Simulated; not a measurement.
Consider MoSi₂ (space group I4/mmm, No. 139).

```xyz
3
Lattice="-1.6009 1.6009 3.9093 1.6009 -1.6009 3.9093 1.6009 1.6009 -3.9093" Properties=species:S:1:pos:R:3 pbc="T T T"
Mo     0.0000     0.0000     0.0000
Si     0.0000     0.0000     2.6216
Si     0.0000     0.0000     5.1970
```

Cartesian axes are those of the cell as printed.

Computed with r2SCAN (PAW, no SOC).

For the base:

The shortest interatomic distance is 257.5 pm and the band gap is zero. The pressure is 0.0 GPa.

Modification: strain tensor (xx, yy, zz, yz, xz, xy) = (+2.37, −0.91, +1.06, +0.19, −0.37, −0.94) %, atoms relaxed at fixed cell.

Estimate the effect on the shortest interatomic distance, band gap and pressure.

The shortest interatomic distance goes up by 1.94 pm (257.5 pm → 259.5 pm); the band gap remains zero; the pressure (mean of the normal stresses, compression positive) goes from zero to -5.1 GPa.

The mesh was chosen for an insulator and is coarse for the gapless case. Stability against distortions was not tested. The final runs are not spin-polarised.
